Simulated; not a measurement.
# Energy from pressure between two volumes: KF (I4mm, 2 atoms in the cell)

```
KF
1.0
    0.00000     2.68838     2.68838
    2.68838     0.00000     2.68838
    2.68838     2.68838     0.00000
K F
1 1
Direct
  0.00930   0.00930   0.99070
  0.50000   0.50000   0.50000
```

Level of theory: PBE (plane waves, PAW).

Settings: basis.ecutwfc = 1010 eV; kpoints.mp_grid.grid = 8 8 8; hamiltonian.xc = pbe; hamiltonian.pseudopotentials = {kind: paw} (the program's default PAW files); scf.occupations.method = fermi_dirac; scf.occupations.width = 0.05 eV. This cutoff ends a ladder whose last two steps agree within 1 meV/atom.

The second cell is the first with its lattice scaled by 0.98, at the same fractional positions.

The starting cell has typed, rounded lattice constants, without a prior relaxation at this level. Its lattice was rescaled by up to half a per cent. One atom was moved a little off its site on purpose. The program's pressure includes its estimate of the finite-basis (Pulay) stress.

| cell | volume (Å³/atom) | pressure (GPa) | F less the first cell's (meV/atom) |
|---|---|---|---|
| first | 19.4299 | 0.79 | 0.00 |
| second | 18.2872 | 3.07 | ? |

Problem. Estimate the energy of the second cell from the pressures, and the bulk modulus between the two volumes.

Solution. With P = −dF/dV, the trapezoid gives ΔF ≈ −(P₁ + P₂)/2 · ΔV = −(1.930 GPa) · (-1.1427 Å³) = 13.77 meV/atom (1 eV/Å³ = 160.22 GPa). The modulus at fixed fractional positions is B = −ΔP/Δln V = 38 GPa, a mean over the interval; zero pressure lies outside it, so this is not the modulus at equilibrium. P(V) is curved, so the trapezoid lies high by about |ΔV|³·B·(1 + B′)/(12·V̄²) = 0.41 meV/atom for an assumed B′ = 4, which leaves 13.36 meV/atom. The runs gave 13.29 meV/atom, a miss of 0.07 meV/atom. Cases were kept where this miss is small, so the page shows the method and is no test of it.

Left out of this page: 15 runs of the series outside the window shown, repeating another row's setting, or not comparable.

Keys are those of the program.
